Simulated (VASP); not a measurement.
**PtTe2: stress against strain**

PtTe2 (1T layered, P-3m1, 24.184 Å³/atom and stress up to 0.10 GPa in the relaxed cell, c along z) under an equal strain ε along x and y, with z held. PBEsol in VASP (plane waves, PAW), 480 eV, 14×14×10 Γ-centred mesh, Methfessel-Paxton smearing 0.10 eV; ions are relaxed, or left where forces stay under 0.02 eV/Å, within the symmetry of each cell. Stress is positive for a compressed cell.

Here s stands for strain and y for stress xx.

| strain (%) | stress xx (GPa) |
|---|---|
| -1.50 | 3.48 |
| -1.00 | 2.26 |
| -0.50 | 1.09 |
| 0.00 | -0.08 |
| 0.50 | -1.13 |
| 1.00 | -2.14 |
| 1.50 | -3.12 |
| 3.00 | ? |

Fit y against s with a straight line, and predict the withheld value at s = 3.00.

Means: s 0, y 0.051. About the means, the sum of products is -15.410 and the sum of squares of s is 7.0000; the slope is their ratio. Least squares gives y = 0.051 - 2.2014·s. Residuals (row less fit): 0.127, 0.008, -0.062, -0.131, -0.080, 0.010, 0.131; standard error 0.110 (degrees of freedom: 5). The slope gives the elastic constants C11 + C12 = about 220 GPa. At the withheld row, y = 0.051 - 2.2014 × 3.0 = -6.553 GPa. The calculation gives -5.77 GPa, 0.783 GPa above the prediction (8.5 % of the range of y in the table). The row lies outside the fitted rows, so this is an extrapolation. From the scatter of the fitted rows alone, a prediction at this place has a standard error of 0.172 GPa, so the miss is 4.6 times that.

A polynomial of degree 2 through the 12 other runs of the series gives -5.72 there, so most of the miss is curvature that the fit leaves out. In a metal these values are sensitive to mesh and smearing; energies are taken to zero smearing, stresses follow the free energy. The runs aren't spin-polarised. Spin-orbit coupling is left out, which can shift these values for the heavy elements here. Rows are the converged runs of the series near zero and its far end, less any whose ions stayed unrelaxed beside relaxed ones; series whose fitted rows scatter by over a few per cent of the range, as at a crossing or softening among them, aren't shown in this form. Most that stay on the fit to the last digits aren't either.
